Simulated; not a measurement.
**One base run on a (100) slab of FeSi (cut from a parent of space group no. 198; 16 atoms in the cell) and variants with one or two settings moved**

```yaml
crystal:
  lattice:
    - [4.33838, 0.00000, 0.00000]
    - [0.00000, 4.33838, 0.00000]
    - [0.00000, 0.00000, 21.59900]
  atoms:
    - { symbol: Fe, position: [0.63691, 0.36309, 0.47210] }
    - { symbol: Fe, position: [0.36309, 0.86309, 0.42600] }
    - { symbol: Fe, position: [0.86309, 0.63691, 0.37019] }
    - { symbol: Fe, position: [0.13691, 0.13691, 0.32409] }
    - { symbol: Fe, position: [0.63691, 0.36309, 0.67591] }
    - { symbol: Fe, position: [0.36309, 0.86309, 0.62981] }
    - { symbol: Fe, position: [0.86309, 0.63691, 0.57400] }
    - { symbol: Fe, position: [0.13691, 0.13691, 0.52790] }
    - { symbol: Si, position: [0.34130, 0.65870, 0.32853] }
    - { symbol: Si, position: [0.65870, 0.15870, 0.36575] }
    - { symbol: Si, position: [0.15870, 0.34130, 0.43044] }
    - { symbol: Si, position: [0.84130, 0.84130, 0.46766] }
    - { symbol: Si, position: [0.34130, 0.65870, 0.53235] }
    - { symbol: Si, position: [0.65870, 0.15870, 0.56956] }
    - { symbol: Si, position: [0.15870, 0.34130, 0.63426] }
    - { symbol: Si, position: [0.84130, 0.84130, 0.67147] }
```

Base run A: the program with revPBE, default PAW files made with PBE, self-consistent single point.

Its settings: basis.ecutwfc = 30.9 Ry; kpoints.mp_grid.grid = 3 3 1; hamiltonian.xc = revpbe; hamiltonian.pseudopotentials = {kind: paw} (the program's default PAW files); scf.occupations.method = gaussian; scf.occupations.width = 0.01 Ry; efield.axis = 3; efield.dipole_correction = true.

The starting cell comes from a database of computed structures (which also holds hypothetical and non-ambient phases and stackings), without a prior relaxation at this level. The slab is cut from that crystal, and its faces are unrelaxed. Its lattice was rescaled in the plane by a random factor within 2.5 % of one. Spin polarisation is off. In the base run, forces exceed 1 eV/Å. Without a gap this mesh is coarse (it stands for a supercell whose shortest in-plane vector is 13 Å).

ΔF is the free energy per atom less that of run A. A dash stands where there is no value to compare (another energy zero or no entropy term, no result, no spin, no clean gap, or a mesh too coarse for one). Absolute energies have different zeros for different potentials, functionals, Hubbard and dispersion terms and are not compared across them.

```csv
run,change,ΔF (meV/atom),largest force (eV/Å),k-points
A,base,0.00,1.327,5
B,kpoints.mp_grid.shift: default → 0.5 0.5 0,-0.41,1.238,5
C,scf.occupations.width: 0.01 Ry → 0.0001 Ry,6.0,1.324,5
D,scf.convergence.dr2_threshold: default (1e-07 eV) → 0.01 eV,0.00,1.328,5
E,hamiltonian.dispersion: default → d4 [revPBE-D4],–,1.171,5
F,crystal.symmetry.detect: default → false,0.00,1.327,5
G,vacuum of 12 angstrom (first run: 14 Å); efield.axis: 3 → default; efield.dipole_correction: true → default,0.00,1.327,4
H,scf.eigensolver.kind: default (the program chose band_cg) → davidson,0.00,1.327,5
I,scf.mixing.preconditioner: default (the program chose LDOS) → kerker; scf.mixing.q_tf: default → 3,0.00,1.327,5
J,scf.mixing.algorithm: default (the program chose MSR1) → broyden; scf.mixing.beta: default → 0.1,0.00,1.327,5
```

Run J against A: The free energy stays essentially unchanged (within 1 meV/atom) and the largest force stays at 1.327 eV/Å.

Run B against A: The free energy stays essentially unchanged (within 1 meV/atom) and the largest force goes from 1.327 to 1.238 eV/Å.

Run C against A: The free energy goes up by 6.0 meV/atom and the largest force moves little (1.327 to 1.324 eV/Å).

Keys are those of the program.
